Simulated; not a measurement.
Starting structure for a constructed model of the (0001) surface of hcp Co, ferromagnetic, a layer of Si in place of the second plane (bottom of the slab: a bare face, its two planes held).

```
CELL_PARAMETERS angstrom
      2.49292     0.00000     0.00000
     -1.24646     2.15893     0.00000
      0.00000     0.00000    26.00000
ATOMIC_POSITIONS crystal
  Co 0.66667 0.33333 0.30959
  Co 0.33333 0.66667 0.38714
  Co 0.66667 0.33333 0.46469
  Co 0.33333 0.66667 0.54224
  Si 0.66667 0.33333 0.61633
  Co 0.33333 0.66667 0.69041
```

Method: PBE (plane waves to 420 eV, PAW).

Set-up: 6 atoms, 9.9 Å thick at the start with caps and adatoms (thin: gaps and levels are the slab's own); mesh 17x17x1; 0.1 eV smearing; dipole correction on; 2 atoms held, the rest relaxed; start symmetry kept, larger cells not searched; spin-polarised, no spin-orbit, no U. All Co moments started parallel, but the top Co ended with a small moment (0.38 μB) against the other Co planes; whether another magnetic state lies lower is left open. Held atoms (counted from 1): 1, 2.

Q: Which atoms move most when this structure relaxes, how far, and what energy is gained?

A: the energy falls by 0.14 eV. In PBE it is, or lies within 0.01 eV a 1x1 cell of, the lowest of the 2 structures of its composition computed so far; subsurface sites and larger cells were not tried. Moves over a fifth of the largest (Å, atoms counted from 1):

```tsv
atom	Δx	Δy	Δz
Co6	0.00	0.00	-0.25
Si5	0.00	0.00	-0.09
```

Path of the relaxation:

```
step  E − E_final (eV)  largest force component (eV/Å)
----  ----------------  ------------------------------
1                0.143                           0.864
2                0.080                           0.885
3                0.037                           0.609
4                0.006                           0.253
5                0.000                           0.011
6                0.000                           0.012
```
